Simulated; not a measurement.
Take InP in the zinc blende structure (space group F-43m, No. 216) as the base.

```
CELL_PARAMETERS angstrom
      0.00000     2.97990     2.97990
      2.97990     0.00000     2.97990
      2.97990     2.97990     0.00000
ATOMIC_POSITIONS crystal
  P  0.75000 0.75000 0.75000
  In 0.00000 0.00000 0.00000
```

Cartesian axes are those of the cell as printed.

Method: PBE, PAW, cutoff 420 eV, no SOC, earlier PAW set.

One thing is altered: the cell is stretched by 3.36 % along y with no lateral relaxation; the atoms relax in the strained cell.

Task: Predict the stress tensor and what it implies for the stiffness.

Result: Stress of the strained cell less that of the base (GPa, compression positive):
```
  -1.35    0.00    0.00
   0.00   -2.80    0.00
   0.00    0.00   -1.35
```

Then −Δσ_ii/ε with ε = 0.0336 gives secant stiffness values (nonlinear terms included at this strain): C22 ≈ 83 GPa, C12 ≈ 40 GPa and C23 ≈ 40 GPa.

As a check, the harmonic strain energy −½ V₀ Δσ:ε is 7.8 meV/atom; the computed energy rise is 7.9 meV/atom.

Whether these cells are dynamically stable was not tested.
